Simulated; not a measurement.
Consider this model of amorphous W$_{24}$Si$_{24}$.

```
CELL_PARAMETERS angstrom
      9.00570     0.00000     0.00000
      0.00000     9.00570     0.00000
      0.00000     0.00000     9.00570
ATOMIC_POSITIONS crystal
  W  0.59934 0.29813 0.73853
  W  0.90468 0.64924 0.92388
  W  0.29626 0.29357 0.56296
  W  0.33307 0.46319 0.79118
  W  0.80527 0.05625 0.68017
  W  0.52197 0.12937 0.46285
  W  0.42607 0.64454 0.05912
  W  0.26899 0.64882 0.54461
  W  0.10346 0.18375 0.32591
  W  0.64982 0.11349 0.98729
  W  0.25949 0.95270 0.67935
  W  0.54295 0.81772 0.57210
  W  0.32932 0.16740 0.87550
  W  0.05256 0.34639 0.84369
  W  0.04155 0.90493 0.47055
  W  0.62523 0.58389 0.81137
  W  0.39565 0.13015 0.18280
  W  0.81580 0.72364 0.59088
  W  0.87802 0.77265 0.23590
  W  0.53941 0.47314 0.50952
  W  0.30154 0.46029 0.27522
  W  0.80576 0.25709 0.45243
  W  0.62783 0.34365 0.23418
  W  0.95821 0.44977 0.18462
  Si 0.11850 0.66892 0.30988
  Si 0.16186 0.56316 0.01226
  Si 0.10436 0.94491 0.18542
  Si 0.69733 0.60171 0.10470
  Si 0.17600 0.28560 0.08407
  Si 0.85462 0.17921 0.18101
  Si 0.06023 0.43117 0.45467
  Si 0.32041 0.93707 0.39678
  Si 0.83608 0.44653 0.66501
  Si 0.59208 0.88077 0.15213
  Si 0.52220 0.03380 0.74024
  Si 0.69488 0.84921 0.84092
  Si 0.47228 0.36230 0.01402
  Si 0.38166 0.73770 0.79563
  Si 0.05184 0.16343 0.60317
  Si 0.06713 0.57764 0.70608
  Si 0.88096 0.93573 0.01805
  Si 0.05573 0.07089 0.87619
  Si 0.78614 0.36667 0.95652
  Si 0.30583 0.90413 0.01367
  Si 0.74695 0.95062 0.41398
  Si 0.77385 0.55007 0.37477
  Si 0.01295 0.84280 0.75334
  Si 0.47250 0.67867 0.33605
```

Computed with PBE, scalar-relativistic without spin-orbit coupling (plane waves to 420 eV, PAW). Neutral PBE cell, which sets pressure and energy at the fixed, already relaxed geometry: sampling: a 2×2×2 Γ-centred mesh; Fermi-Dirac width 0.1 eV; no spin polarisation.

The cell was made by melting and quenching with the CHGNet potential and then relaxed with DFT. The hot cell started wider than the set density and was brought back towards it in steps. It is the lowest in DFT energy of 2 quenches. It is a model cell: composition and starting density were chosen by hand, and all elements were melted together. No dispersion term was used. Its density started from a set value of 11.46 and ended at 11.56 g/cm³. The quench (nominally 200 K/ps over its main leg) was far faster than any real one, so the model tends to hold more defects than a real film. One small periodic cell is one sample of the glass; other quenches scatter about these values. The volume was free in the relaxation, at fixed shape.

Question: Give the pressure and the spacing of the highest filled and lowest empty levels.

Answer: 
```yaml
Pressure on a 2×2×2 Γ-centred mesh: 0.04 GPa
Largest force and stress component on that mesh (the relaxation ran on one k-point at (1/4, 1/4, 1/4)): 0.49 eV/Å and 2.3 GPa
Gap on a 2×2×2 Γ-centred mesh (PBE): within the smearing (under twice its width)
```

Neighbours within W-W 3.54 Å, W-Si 3.18 Å, Si-Si 2.66 Å count as bonded.
